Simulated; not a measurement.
## Response to strain in HfO2

Start from HfO2 in the fluorite structure (space group Fm-3m, No. 225; a = 5.0976 Å). Axes: x, y, z lie along the cube axes.

Strains are applied to the cell and any free atomic positions relax.

Method: PBE, PAW, cutoff 420 eV, no spin-orbit coupling.

Notes on the quantities. energy relative to the base: free energy F; pressure: mean of the normal stresses, compression positive.

```csv
case,energy relative to the base,electron mass,pressure,band gap
base,0 meV/atom,"1.2 mₑ along k, 0.74 mₑ across (at X)",0.00 GPa,3.75 eV
uniaxial strain ε_zz = −3.00 %,+18 meV/atom,"1.7 mₑ along z, 0.56 mₑ across (at Γ)",8.03 GPa,3.52 eV
uniaxial strain ε_zz = −2.50 %,+12 meV/atom,"1.7 mₑ along z, 0.58 mₑ across (at Γ)",6.60 GPa,3.58 eV
uniaxial strain ε_zz = −2.00 %,+7.8 meV/atom,"1.2 mₑ along k, 0.72 mₑ across (at X)",5.20 GPa,3.63 eV
uniaxial strain ε_zz = −1.50 %,+4.3 meV/atom,"1.2 mₑ along k, 0.73 mₑ across (at X)",3.85 GPa,3.67 eV
uniaxial strain ε_zz = −1.00 %,+1.9 meV/atom,"1.2 mₑ along k, 0.73 mₑ across (at X)",2.53 GPa,3.70 eV
uniaxial strain ε_zz = −0.50 %,+0.5 meV/atom,"1.2 mₑ along k, 0.74 mₑ across (at X)",1.25 GPa,3.72 eV
uniaxial strain ε_zz = +0.50 %,+0.5 meV/atom,"1.2 mₑ along k, 0.75 mₑ across (at X)",-1.21 GPa,3.71 eV
uniaxial strain ε_zz = +1.00 %,+1.8 meV/atom,"1.2 mₑ along k, 0.75 mₑ across (at X)",-2.39 GPa,3.68 eV
uniaxial strain ε_zz = +3.00 %,+16 meV/atom,"0.43 mₑ along z, 1.2 mₑ across (at Γ)",-6.79 GPa,3.48 eV
```

Spin-orbit coupling, missing from the scalar runs, can matter with Hf. Effective masses come from finite differences of ±0.01 Å⁻¹. Along k means along the line from Γ to the band edge. Whether these cells are dynamically stable was not tested. This is not the structure that HfO2 has at room temperature and ambient pressure.
